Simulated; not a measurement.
Consider a periodic stack without vacuum, rock-salt TiN (1 1 1) on B12P2 (0 0 1) (film strained to the substrate, started from cuts of the bulks and a machine-learned relaxation; slabs B72P12 and N16Ti16, which can lie off the formulas): substrate slab B72P12, film N16Ti16, surface cells [[-1, -1], [0, -1]] and [[0, -2], [2, -2]], film strained by -0.2 and -0.2 %, outermost planes B/B and N/Ti as cut, which need not be the usual terminations and can put a slab off its formula. Its start:

```xyz
116
Lattice="5.9936 0.0000 -0.0565 2.9968 5.1906 -0.0314 -2.3306 1.7097 34.5959" Properties=species:S:1:pos:R:3 pbc="T T T"
B      5.6178     1.8696     0.6825
B      5.6919     5.4986     3.9443
B      7.1690     4.5627     0.6593
B      4.0710     2.6862     3.9680
B      4.0668     4.5607     0.6777
B      1.3190     2.6911     4.0155
B      5.7894     2.4951     9.6384
B      5.7449     4.6855     6.8627
B      6.7283     4.1210     9.6307
B      4.8060     3.0555     6.8699
B      4.8514     4.1210     9.6530
B      6.6839     3.0568     6.8494
P      5.6231     3.6567     1.4558
P      5.6922     3.6231     3.6209
B      2.7092     3.5002     4.6312
B      5.7619     1.9765     7.9180
B      1.3116     1.0826     4.6420
B      7.1597     4.3967     7.9064
B      4.1041     1.0793     4.6082
B      4.3654     4.3973     7.9383
B      2.6393     4.2763     1.6230
B     -0.1872     1.1998    10.8848
B      0.5975     0.7470     1.6475
B      1.8711     4.7642    10.8651
B      4.6865     0.7412     1.6079
B      3.7469     4.7652    10.8408
P      2.7137     5.3478     5.1163
P      2.7609     5.3195     7.4505
B      5.7736     5.1986     8.5802
B      2.8274     3.6935    11.9167
B      4.3764     2.7794     8.5921
B      1.2266     0.9215    11.9320
B      1.1755     2.7790     8.6177
B      4.4268     0.9204    11.9088
B      2.7258     0.7970     5.7031
B      2.6681     2.9859     2.8852
B      3.6625     2.4180     5.6955
B      1.7359     1.3731     2.8947
B      1.7975     2.4168     5.7256
B      3.5963     1.3738     2.8708
P      2.7801     1.8562     9.0986
P      2.8230     1.8445    11.4281
B     -0.1594     1.7274    12.6023
B      5.8877     5.4376    15.8553
B      1.4420     4.4989    12.5882
B      4.2892     2.6649    15.8632
B      4.2341     4.5003    12.5546
B      1.4952     2.6657    15.8954
B      0.0006     2.5506    21.6022
B      5.9372     4.6946    18.7425
B      0.9356     4.1821    21.5848
B      4.9988     3.0721    18.7614
B      5.0501     4.1880    21.5510
B      0.8800     3.0730    18.7932
P      5.8386     3.5764    13.0343
P      5.8839     3.5901    15.3623
B      2.9038     3.4782    16.5320
B     -0.0376     2.0110    19.8810
B      1.5047     1.0576    16.5563
B      1.3603     4.4291    19.8560
B      4.2999     1.0573    16.5244
B      4.5605     4.4296    19.8336
B      2.8556     4.2254    13.6360
B      3.0276     6.4347    22.7558
B      3.7944     5.8501    13.6229
B      2.0977     4.8517    22.7717
B      7.9113     5.8490    13.5901
B      3.9350     4.8622    22.7496
P      2.9070     5.3243    17.0343
P      2.9562     5.3542    19.3655
B      5.9703     5.2343    20.4566
B      3.0381     3.8049    23.8257
B      4.5809     2.8283    20.4855
B      4.4249     6.1897    23.8143
B      1.3654     2.8272    20.5041
B      1.6618     6.1859    23.8344
B      5.9177     5.9816    17.5703
B      2.8732     2.9350    14.8152
B      3.8614     2.4166    17.5841
B      1.9336     1.3097    14.8328
B      1.9824     2.4158    17.6074
B      3.8104     1.3106    14.8097
P      2.9764     1.8995    20.9394
P      3.0222     1.9292    23.1129
N      0.1210     3.7027    25.4887
N      3.1050     3.7347    25.2625
N     -1.3563     1.0826    25.3035
N      1.5608     1.0739    25.2728
N      3.1447     1.9737    27.6572
N      0.1453     1.9605    27.6867
N      4.6301     4.5747    27.6421
N      1.6526     4.5736    27.6733
N      3.1833     5.4329    30.1257
N      6.1778     5.4226    30.0788
N      1.6753     2.8431    30.1194
N      4.6876     2.8439    30.0933
N      0.2280     3.6916    32.6902
N      3.2189     3.6684    32.5634
N      1.7037     6.3027    32.5648
N      4.7389     6.3073    32.5425
Ti     1.6014     2.8442    26.3418
Ti     4.6414     2.8480    26.3008
Ti     3.1175     5.4289    26.3915
Ti     6.1156     5.4086    26.2966
Ti    -1.3363     1.1117    28.8966
Ti     1.6650     1.1114    28.8675
Ti     0.1625     3.7051    28.8645
Ti     3.1611     3.7035    28.8514
Ti     4.7095     4.5592    31.3030
Ti     1.6946     4.5578    31.3282
Ti     3.1998     1.9720    31.2920
Ti     0.2065     1.9825    31.3429
Ti     1.7608     2.8105    33.7982
Ti     4.7256     2.8031    33.7580
Ti     3.2421     5.4189    33.6473
Ti     6.2423     5.4371    33.7316
```

The start was prepared with a machine-learned potential, and the result is one local minimum, with the in-plane cell held and forces under 0.04 eV/Å; the film can end far from its bulk form.

Level of theory: PBE (plane waves to 420 eV, PAW). No spin–orbit coupling; the runs are not spin-polarised; PBE gaps are too small against experiment. Its k-point mesh 5×5×1, Fermi–Dirac width 0.05 eV.

**Question.** Predict the relaxed interface.

**Answer.** The interface area comes out as 31.1 Å² and the period is 34.47 Å. The heights between the nearest atoms of the two slabs at the two interfaces is 1.44 and 1.62 Å, the B–Ti contacts across the interfaces within 1.22 times the sum of covalent radii is 12, mean 2.41 Å and the B–N contacts across the interfaces within 1.22 times the sum of covalent radii is 3, mean 1.44 Å. The P–Ti contacts across the interfaces within 1.22 times the sum of covalent radii is 1, mean 2.36 Å and the estimate of the barrier is withheld, since the two interfaces are unlike. The slope of the mean potential energy in the substrate is -2.0 MV/cm × e.
